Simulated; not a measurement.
Reference: WS₂ (R3m), PBEsol+D3BJ, rigid bands (plane waves, PAW, scalar-relativistic); axes and stresses refer to this cell.

```xyz
3
Lattice="1.5602 0.9008 5.8397 -1.5602 0.9008 5.8397 0.0000 -1.8015 5.8397" Properties=species:S:1:pos:R:3 pbc="T T T"
W      0.0000     0.0000     0.0112
S      0.0000     0.0000     7.4206
S      0.0000     0.0000     4.2832
```

- Seebeck coefficient, p-type 1e19 cm⁻³ = 229 μV/K
- hole conductivity mass = 0.55 mₑ
- electron mass along z = 0.39 mₑ

Question: Change: functional r2SCAN on the same cell. What happens to Seebeck coefficient, p-type 1e19 cm⁻³, hole conductivity mass, electron mass along z?

Answer: Seebeck coefficient, p-type 1e19 cm⁻³ falls to 222 μV/K; hole conductivity mass drops to 0.53 mₑ; electron mass along z moves little, to 0.40 mₑ.

Masses are for dilute carriers at 300 K, harmonic means over directions unless an axis is named. Seebeck coefficients are for the stated density at 300 K, with one relaxation time for all states and whether or not that doping can be reached. Spin-orbit coupling is left out unless a row names it; it splits the valence bands at K strongly in WS₂, so hole values can change where those bands lie near the band top. 

WS2 (R3m) is not the form stable at room temperature and pressure; it is a metastable, high-pressure, high- or low-temperature or hypothetical form. PBEsol with a dispersion correction tends to overbind, so the cell can be several per cent short, in bad cases over ten, which usually narrows a gap: WS2 (R3m).
